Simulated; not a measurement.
# Amorphous Si30N41Gd

Preparation: random packing, a CHGNet melt and quench, and a DFT relaxation. N atoms were pushed apart under 1.9 Å during the dynamics, to hinder bonds among them. The hot cell started wider than the set density and was brought back towards it in steps. It is the lowest in DFT energy of 2 quenches. It is a model cell: composition and starting density were chosen by hand, and all elements were melted together. No dispersion term was used.

Methods: PBE, scalar-relativistic without spin-orbit coupling; r2SCAN, scalar-relativistic without spin-orbit coupling; HSE06, scalar-relativistic without spin-orbit coupling. Geometry, pressure, stress and energy are those of the PBE run. Its sampling: a 2×2×2 Γ-centred mesh; Fermi-Dirac width 0.01 eV; collinear spin, started from moments on atoms; no Hubbard U, moments started parallel, and no other order was tried (at the end a net moment of 7.0 μB). Other functionals are single points at the zone centre (r2SCAN at 500 eV; exact exchange cut at the cell's faces), free to take moments where seeds were set. In the spin-polarised cell the level spacing at the Fermi energy can part levels of unlike spin. At PBE the levels at both edges of the gap are localised (band-tail or defect states), and the nearest spread-out levels lie 2.3 eV apart at the zone centre.

The number of atoms in the cell comes out as 72. The density (held, not predicted) is 3.19 g/cm³ and the volume per atom is 11.37 Å³. The pressure on a 2×2×2 Γ-centred mesh is -0.70 GPa. The largest force and stress component on that mesh (the relaxation ran on the zone centre alone) comes out as 0.12 eV/Å and 5.5 GPa, the energy relative to beta Si3N4 + GdN (Fm-3m) (lowest mix at this level among the phases computed, not always the ambient ones) is 0.335 eV/atom and the level spacing at the Fermi energy on a 2×2×2 Γ-centred mesh (PBE) is 0.65 eV. The level spacing at the Fermi energy at the zone centre (PBE) is 0.64 eV. The level spacing at the Fermi energy at the zone centre (r2SCAN) is 1.66 eV and the level spacing at the Fermi energy at the zone centre (HSE06) is 3.06 eV. The net moment is 7.00 μB.

Bonds are counted up to Si-Si 2.60 Å, Si-N 2.24 Å, Si-Gd 3.38 Å, N-N 1.70 Å, N-Gd 2.94 Å, Gd-Gd 4.31 Å. Two cations that share two anions don't count as bonded, nor two that share one unless they lie closer than Si-Si 2.38 Å, Si-Gd 3.28 Å, Gd-Gd 4.19 Å.

```json
{
 "Mean coordination of Si by anions": "4.07 (28 with 4, 2 with 5)",
 "Mean coordination of N": "3.07 (38 with 3, 3 with 4)",
 "Mean coordination of Gd by anions": "4.00 (1 with 4)",
 "Mean Si-N bond": "1.776 Å (spread 0.075 Å, 122 counted)",
 "Mean N-Gd bond": "2.456 Å (spread 0.176 Å, 4 counted)"
}
```

Its density started from a set value of 3.19 g/cm³. Cooling (nominally 450 K/ps over its main leg) ran many orders faster than in experiment, which tends to leave more defects and strain. One small periodic cell is one sample of the glass; other quenches scatter about these values. The volume was held where the preparation left it, at a PBE pressure of -0.7 GPa (tension). Stress components on the final sampling reach 5.5 GPa.
